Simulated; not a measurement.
## The (111)B surface of zinc-blende AlP (in the relaxation like top atoms buckled by 0.6 Å), P-terminated, ideal P-terminated 1x1 (bottom of the slab: 3 H on 4 bottom sites)

These are PBE (plane waves to 420 eV, PAW) values and carry that method's errors.

Model: 43-atom slab in a 2x2 surface cell, started from the ideal 1x1 termination, 15.1 Å thick at the start with caps and adatoms, 3x3x1 mesh, Fermi-Dirac 0.025 eV, dipole correction, 8 atoms held, the rest relaxed; symmetry of the start imposed; spin-polarised, ending with about 3.0 μB a cell; orders that need a larger cell were not tried, no spin-orbit, no U. In PBE it is, or lies within 0.01 eV a 1x1 cell of, the lowest of the 2 structures of its composition computed so far; larger cells were not tried.

The gap of the slab on its k-mesh is 0.45 eV. The highest filled level below the top vacuum level comes out as 5.77 eV, the energy released by relaxation is 0.96 eV a 2x2 cell (the H-capped bottom included) and the magnetic moment of the 2x2 cell is 3.00 μB. The cost is roughly 80 core-minutes.
